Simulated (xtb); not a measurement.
xtb 6.7.1, GFN2-xTB: Ni(acac)(amdMe)(NH3)2, charge 0, multiplicity 3, 38 atoms. The geometry is a generated start, not checked to be a minimum at this level.

```yaml
run_flags: --grad
method: GFN2-xTB
"--acc": 1 (default)
"--etemp (K)": 300 (default)
basis_functions: 92
valence_electrons: 100
```

Charge 0 and multiplicity 3 are set for this test and not shown to be the ground state. GFN-xTB has no spin term: --uhf 2 sets the occupations alone.

One run each on 1 thread. Values of broydamp tried: 0.02, 0.05, 0.1, 0.2, 0.4 (default), 0.6, 0.8, 1.

### Question
Predict the course of the SCC iterations along this series.

### Answer
Fewest SCC iterations, within one of each other: 0.4 (default) with 14, 0.6 with 15. The count rises to 24 at 0.02. All converge to one solution.

```tsv
broydamp	SCC iterations	end
0.02	24	same solution
0.05	22	same solution
0.1	19	same solution
0.2	16	same solution
0.4 (default)	14	same solution
0.6	15	same solution
0.8	16	same solution
1	22	same solution
```
